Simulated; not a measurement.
# PbI2 (R-3m, No. 166, 6 atoms in the cell; start COD 9009143): smallest direct gap on the k points sampled by level of theory

No measured value is used here.

```csv
level (code),value (eV),cell (Å³/atom)
LDA,?,39.27
PBEsol,2.17,42.25
r²SCAN,2.78,45.26
```

Problem. Fill in the missing entries.

Solution. 
- LDA, value (eV): 1.93

Computed values are for a static lattice. Spin–orbit coupling is included only where a level's name says +SOC; with heavier elements it mostly lowers gaps and can invert bands.  Each level is taken at its own relaxed cell. Cutoffs differ between the levels. The program's density-functional and Hartree–Fock values are scalar-relativistic unless marked +SOC, with PAW data made under PBE.
